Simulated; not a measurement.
**BN: response to strain**

Start from BN in the wurtzite structure (space group P6_3mc, No. 186; a = 2.555 Å, c = 4.225 Å). Axes: x lies along a and z along c of the hexagonal cell.

Strains are applied to the cell and any free atomic positions relax.

Calculations: PBE (plane waves to 420 eV, PAW, no SOC).

```tsv
variant	hole mass	volume per atom	band gap
base	–	5.97 Å³	5.23 eV
uniaxial strain ε_xx = −3.00 %	0.34 mₑ along x, 1.4 mₑ across (at Γ)	5.79 Å³	4.95 eV
uniaxial strain ε_xx = −2.40 %	0.35 mₑ along x, 1.4 mₑ across (at Γ)	5.83 Å³	5.01 eV
uniaxial strain ε_xx = −1.80 %	0.35 mₑ along x, 1.3 mₑ across (at Γ)	5.86 Å³	5.07 eV
uniaxial strain ε_xx = −1.20 %	0.35 mₑ along x, 1.3 mₑ across (at Γ)	5.90 Å³	5.13 eV
uniaxial strain ε_xx = −0.60 %	0.35 mₑ along x, 1.3 mₑ across (at Γ)	5.93 Å³	5.18 eV
```

Effective masses come from finite differences of ±0.01 Å⁻¹. Stability against distortions was not tested.

The program is an electronic-structure code.
